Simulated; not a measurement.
**BaZrO3: energy against volume**

BaZrO3 (cubic perovskite, Pm-3m, 15.107 Å³/atom at rest, cube axes along x, y and z) under hydrostatic pressure, with the cell free. PBE in a plane-wave DFT program (PAW, default set), 420 eV, 8×8×8 Γ-centred mesh, Fermi-Dirac smearing 0.05 eV; ions are relaxed within the symmetry of each cell.

Here V stands for volume and E for E less E0.

| volume (Å³/atom) | E less E0 (meV/atom) | pressure (GPa) |
|---|---|---|
| 15.317 | 1.30 | -2.00 |
| 15.210 | 0.33 | -1.00 |
| 15.107 | 0.00 | 0.01 |
| 15.079 | -0.02 | 0.29 |
| 15.039 | 0.15 | 0.68 |
| 14.960 | 0.68 | 1.50 |
| 14.820 | 2.61 | 3.00 |
| 14.644 | 7.05 | 5.00 |
| 14.246 | ? | ? |

### Question
Fit E against V with the third-order Birch-Murnaghan form, a cubic in V^(-2/3), and predict the withheld value at V = 14.246.

### Answer
With u = V^(-2/3) - 0.1643, the rows have u = -0.0021622, -0.0014027, -0.0006631, -0.0004606, -0.0001702, 0.0004071, 0.0014427, 0.0027681. Least squares gives E = 0.249 + 774.6·u + 594058·u² + 4870825·u³. Residuals (row less fit): -0.002, 0.012, 0.005, -0.038, 0.016, 0.017, -0.008, 0.002; standard error 0.023 (degrees of freedom: 4). Its minimum lies at u = -0.0006573, so V0 = (0.1636427)^(-3/2) = 15.11. There d²E/du² = 1169000, so B0 = (4/9) × 15.11^(-7/3) × 1169000 × 0.160218 = 148 GPa (the last factor turns the table's units into GPa). The fitted rows span a narrow range, and their energies carry numerical scatter of a few hundredths of a meV/atom (the row at 15.079 lies below E0 although its pressure is positive). At the withheld row, u = 0.0058654, so E = 0.249 + 774.6 × 0.0058654 + 594058 × 0.0058654² + 4870825 × 0.0058654³ = 26.213 meV/atom. The calculation gives 25.47 meV/atom, 0.743 meV/atom below the prediction (2.9 % of the range of E in the table). The row lies outside the fitted rows, so this is an extrapolation. From the scatter of the fitted rows alone, a prediction at this place has a standard error of 0.442 meV/atom, so the miss is 1.7 times that.

The primitive cell can neither tilt nor turn polar against its symmetry, as such crystals can under strain. Other structures, which can take over under pressure, weren't tried. Rows are the converged runs of the series near zero and its far end; series whose fitted rows scatter by over a few per cent of the range, as at a crossing or softening among them, aren't shown in this form.
